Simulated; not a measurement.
The reference is MgO in the rock salt structure (space group Fm-3m, No. 225; a = 4.254 Å). Axes: x, y, z lie along the cube axes.

All numbers come from DFT with PBE, PAW potentials and a 420 eV plane-wave cutoff, no spin-orbit coupling.

For the base:

The shortest interatomic distance is 2.127 Å.

Modification: tensor shear ε_xy = +2.00 % (engineering shear γ = 0.0400); the atoms relax in the strained cell.

Question: Estimate the effect on the energy relative to the base, stress and shortest interatomic distance.

Answer: The energy goes up by 6.8 meV/atom; the stress (xx, yy, zz, yz, xz, xy; compression positive) amounts to (0.19, 0.19, -0.14, 0.00, 0.00, -5.66) GPa; the shortest interatomic distance stays 2.127 Å.

Stability against distortions was not tested.
